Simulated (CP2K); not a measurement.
Worked example: self-consistent single point of a (110) slab of BP (cut from a parent of space group no. 216; 8 atoms in the cell) in CP2K.

Method: PBE, GPW, DZVP-MOLOPT-PBE-GTH basis, GTH-PBE potentials (POTENTIAL_UZH) (CP2K).

The change in words: vacuum of 20 angstrom (first run: 14 Å); SURFACE_DIPOLE_CORRECTION: default → T. Reference geometry:
```
CELL_PARAMETERS angstrom
      4.56270     0.00000     0.00000
      0.00000     3.22632     0.00000
      0.00000     0.00000    18.83939
ATOMIC_POSITIONS crystal
  B  0.00000 0.75000 0.45719
  B  0.50000 0.25000 0.37156
  B  0.00000 0.75000 0.62844
  B  0.50000 0.25000 0.54281
  P  0.25000 0.75000 0.37156
  P  0.75000 0.25000 0.45719
  P  0.25000 0.75000 0.54281
  P  0.75000 0.25000 0.62844
```

Reference input (self-consistent single point, DFT PBE, GPW, DZVP-MOLOPT-PBE-GTH basis, GTH-PBE potentials (POTENTIAL_UZH)): CUTOFF = 400 Ry; REL_CUTOFF = 60 Ry; SMEAR/METHOD = FERMI_DIRAC; ELECTRONIC_TEMPERATURE = 580.23 K; KPOINTS/SCHEME = MONKHORST-PACK 3 3 1; XC_FUNCTIONAL = PBE; B/BASIS_SET = DZVP-MOLOPT-PBE-GTH-q3; B/POTENTIAL = GTH-PBE-q3; P/BASIS_SET = DZVP-MOLOPT-PBE-GTH-q5; P/POTENTIAL = GTH-PBE-q5; METHOD = GPW; EPS_DEFAULT = 1e-11. This run's input differs from it in these lines:

```diff
@@ -11,2 +11,4 @@
     POTENTIAL_FILE_NAME POTENTIAL_UZH
+    SURFACE_DIPOLE_CORRECTION T
+    SURF_DIP_DIR Z
     &QS
@@ -65,3 +67,3 @@
       B 0.00000000 3.22631600 0.00000000
-      C 0.00000000 0.00000000 18.83939500
+      C 0.00000000 0.00000000 24.83938800
       PERIODIC XYZ
@@ -70,10 +72,10 @@
       SCALED
-      B        0.00000000     0.75000000     0.45718600
-      B        0.50000000     0.25000000     0.37156200
-      B        0.00000000     0.75000000     0.62843800
-      B        0.50000000     0.25000000     0.54281400
-      P        0.25000000     0.75000000     0.37156200
-      P        0.75000000     0.25000000     0.45718600
-      P        0.25000000     0.75000000     0.54281400
-      P        0.75000000     0.25000000     0.62843800
+      B        0.00000000     0.75000000     0.46752800
+      B        0.50000000     0.25000000     0.40258600
+      B        0.00000000     0.75000000     0.59741400
+      B        0.50000000     0.25000000     0.53247200
+      P        0.25000000     0.75000000     0.40258600
+      P        0.75000000     0.25000000     0.46752800
+      P        0.25000000     0.75000000     0.53247200
+      P        0.75000000     0.25000000     0.59741400
     &END COORD
```

Output (repeated stretches shortened):

```
 SCF WAVEFUNCTION OPTIMIZATION

  Step     Update method      Time    Convergence         Total energy    Change
     1 NoMix/Diag. 0.20E+00      -     1.49974139       -38.2357334750 -3.82E+01
     2 Broy./Diag. 0.20E+00      -     0.05829177       -36.4636605693  1.77E+00
     3 Broy./Diag. 0.20E+00      -     0.16928887       -36.9399406515 -4.76E-01
     4 Broy./Diag. 0.20E+00      -     0.03850707       -37.2606352892 -3.21E-01
     5 Broy./Diag. 0.20E+00      -     0.01387416       -37.3858013684 -1.25E-01
     6 Broy./Diag. 0.20E+00      -     0.01266184       -37.4822068937 -9.64E-02
   [... 90 lines left out ...]
    97 Broy./Diag. 0.20E+00      -     0.00001420       -37.6117693774 -1.74E-07
    98 Broy./Diag. 0.20E+00      -     0.00005532       -37.6117692854  9.20E-08
    99 Broy./Diag. 0.20E+00      -     0.00002108       -37.6117697819 -4.97E-07
   100 Broy./Diag. 0.20E+00      -     0.00004801       -37.6117702767 -4.95E-07
  Leaving inner SCF loop after reaching   100 steps.

  Total dipole moment perpendicular to
  the slab [electrons-Angstroem]:               0.0000759939

  Overlap energy of the core charge distribution:               0.00000002883642
  Self energy of the core charge distribution:                -89.80172726415469
   [... lines left out ...]
  Fermi energy:                                                -0.06314289556595
  Total energy:                                               -37.61177027670954
   [... lines left out ...]
 *  /   \                                                                      *
 * [ABORT]                                                                     *
 *  \___/     SCF run NOT converged. To continue the calculation regardless,   *
 *    |             please set the keyword IGNORE_CONVERGENCE_FAILURE.         *
 *  O/|                                                                        *
 * /| |                                                                        *
 * / \                                                            qs_scf.F:702 *
 *******************************************************************************

 ===== Routine Calling Stack =====

            4 scf_env_do_scf
            3 qs_energies
            2 qs_forces
            1 CP2K
Abort(1) on node 0 (rank 0 in comm 0): application called MPI_Abort(MPI_COMM_WORLD, 1) - process 0
```

The run ended unconverged after 100 iterations. 

The starting cell has typed, rounded lattice constants, without a prior relaxation at this level. The slab is cut from that crystal, and its faces are unrelaxed. Its lattice was rescaled by up to half a per cent. Values carry the incompleteness of an atom-centred basis.

Cost on one core of a shared machine: roughly 3 min.
